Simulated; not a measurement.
Base system: HgSe in the zinc blende structure (space group F-43m, No. 216; a = 6.183 Å). Axes: x, y, z lie along the cube axes.

Calculations: r2SCAN/PAW, scalar-relativistic without spin-orbit coupling.

Base values:

```
Property           Result
---------------  --------
Band gap             zero
Volume per atom  29.55 Å³
```

Modification: uniaxial stress, 1 GPa tension along x; all other stress components relax to zero.

Estimate the effect on the band gap, energy relative to the base and volume per atom.

The band gap remains zero; the energy rises by 3.8 meV/atom; the volume per atom rises by 0.15 Å³, from 29.55 Å³ to 29.70 Å³.

A case with no gap was solved on a k-mesh chosen for an insulator, which is coarse for it. Spin-orbit coupling, missing from the scalar runs, can matter with Hg. Load acts through the strain it causes; cell and atoms are relaxed under it. Beyond what the load breaks, stability against distortions was not tested. The final runs are not spin-polarised. The zero or small gap of HgSe can change with the level of theory.
